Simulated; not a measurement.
Start from Ir in the fcc (Cu type) structure (space group Fm-3m, No. 225; a = 3.872 Å; relaxed with 0.1 eV smearing). Axes: x, y, z lie along the cube axes.

Structures relaxed with PBE (PAW, without spin-orbit coupling).

Base:

Simulated powder pattern, Cu Kα1, λ = 1.54056 Å (kinematic, ideal powder, no thermal factors, no anomalous dispersion; the 10 strongest lines at most, above 2 %, up to 2θ = 90°):

```tsv
2θ (°)	I/Imax (%)	hkl
40.32	100	(111)
46.90	49	(200)
68.49	33	(220)
82.58	40	(311)
87.14	12	(222)
```

After one change:

Simulated powder pattern, Cu Kα1, λ = 1.54056 Å (kinematic, ideal powder, no thermal factors, no anomalous dispersion; the 10 strongest lines at most, above 2 %, up to 2θ = 90°):

```json
[
 {"2θ (°)": "40.77", "I/Imax (%)": "100"},
 {"2θ (°)": "45.91", "I/Imax (%)": "18"},
 {"2θ (°)": "48.17", "I/Imax (%)": "31"},
 {"2θ (°)": "68.74", "I/Imax (%)": "22"},
 {"2θ (°)": "70.50", "I/Imax (%)": "10"},
 {"2θ (°)": "81.43", "I/Imax (%)": "14"},
 {"2θ (°)": "84.77", "I/Imax (%)": "26"},
 {"2θ (°)": "88.31", "I/Imax (%)": "12"}
]
```

Q: Which change produced these results?
A) biaxial strain −0.50 %, plane normal [001], relaxed out of plane
B) biaxial strain +3.00 %, plane normal [001], relaxed out of plane
C) biaxial strain −2.00 %, plane normal [001], relaxed out of plane
D) biaxial strain −2.50 %, plane normal [001], relaxed out of plane

A: D, biaxial strain −2.50 %, plane normal [001], relaxed out of plane. Its volume per atom is 14.07 Å³ against 14.51 Å³, and its space group is I4/mmm (No. 139).

Whether these cells are dynamically stable was not tested. All final runs are without spin polarisation.
